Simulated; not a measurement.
A structure of (PbS)13/(PbSe)7 rock salt (001) superlattice on PbSe off equilibrium:

```
CELL_PARAMETERS angstrom
      4.39734     0.00000     0.00000
      0.00000     4.39734     0.00000
      0.00000     0.00000    59.82350
ATOMIC_POSITIONS crystal
  Pb 0.00000 0.00000 0.00000
  S  0.50000 0.50000 0.00000
  Pb 0.50000 0.50000 0.04895
  S  0.00000 0.00000 0.04895
  Pb 0.00000 0.00000 0.09791
  S  0.50000 0.50000 0.09791
  Pb 0.50000 0.50000 0.14686
  S  0.00000 0.00000 0.14686
  Pb 0.00000 0.00000 0.19582
  S  0.50000 0.50000 0.19582
  Pb 0.50000 0.50000 0.24477
  S  0.00000 0.00000 0.24477
  Pb 0.00000 0.00000 0.29373
  S  0.50000 0.50000 0.29373
  Pb 0.50000 0.50000 0.34268
  S  0.00000 0.00000 0.34268
  Pb 0.00000 0.00000 0.39164
  S  0.50000 0.50000 0.39164
  Pb 0.50000 0.50000 0.44059
  S  0.00000 0.00000 0.44059
  Pb 0.00000 0.00000 0.48955
  S  0.50000 0.50000 0.48955
  Pb 0.50000 0.50000 0.53850
  S  0.00000 0.00000 0.53850
  Pb 0.00000 0.00000 0.58746
  S  0.50000 0.50000 0.58746
  Pb 0.50000 0.50000 0.63791
  Se 0.00000 0.00000 0.63791
  Pb 0.00000 0.00000 0.68985
  Se 0.50000 0.50000 0.68985
  Pb 0.50000 0.50000 0.74179
  Se 0.00000 0.00000 0.74179
  Pb 0.00000 0.00000 0.79373
  Se 0.50000 0.50000 0.79373
  Pb 0.50000 0.50000 0.84567
  Se 0.00000 0.00000 0.84567
  Pb 0.00000 0.00000 0.89761
  Se 0.50000 0.50000 0.89761
  Pb 0.50000 0.50000 0.94955
  Se 0.00000 0.00000 0.94955
```

The numbers are results of PBE (plane waves to 420 eV, PAW), not measurements. No spin–orbit coupling. Its k-point mesh 7×7×1, Fermi–Dirac width 0.01 eV.

### Question
What forces act on the atoms (eV/Å, in the order given), and what is the pressure?

### Answer
```tsv
atom	Fx	Fy	Fz
Pb1	0.000	0.000	0.103
S2	0.000	0.000	-0.167
Pb3	0.000	0.000	-0.045
S4	0.000	0.000	-0.013
Pb5	0.000	0.000	-0.006
S6	0.000	0.000	0.008
Pb7	0.000	0.000	-0.004
S8	0.000	0.000	-0.001
Pb9	0.000	0.000	0.000
S10	0.000	0.000	0.001
Pb11	0.000	0.000	0.000
S12	0.000	0.000	0.000
Pb13	0.000	0.000	0.000
S14	0.000	0.000	0.000
Pb15	0.000	0.000	0.000
S16	0.000	0.000	0.000
Pb17	0.000	0.000	0.000
S18	0.000	0.000	-0.001
Pb19	0.000	0.000	0.004
S20	0.000	0.000	0.001
Pb21	0.000	0.000	0.006
S22	0.000	0.000	-0.008
Pb23	0.000	0.000	0.045
S24	0.000	0.000	0.013
Pb25	0.000	0.000	-0.103
S26	0.000	0.000	0.167
Pb27	0.000	0.000	-0.081
Se28	0.000	0.000	0.187
Pb29	0.000	0.000	0.032
Se30	0.000	0.000	0.007
Pb31	0.000	0.000	0.005
Se32	0.000	0.000	-0.004
Pb33	0.000	0.000	0.000
Se34	0.000	0.000	0.000
Pb35	0.000	0.000	-0.005
Se36	0.000	0.000	0.004
Pb37	0.000	0.000	-0.032
Se38	0.000	0.000	-0.007
Pb39	0.000	0.000	0.081
Se40	0.000	0.000	-0.187
```

Pressure: -1.02 GPa.
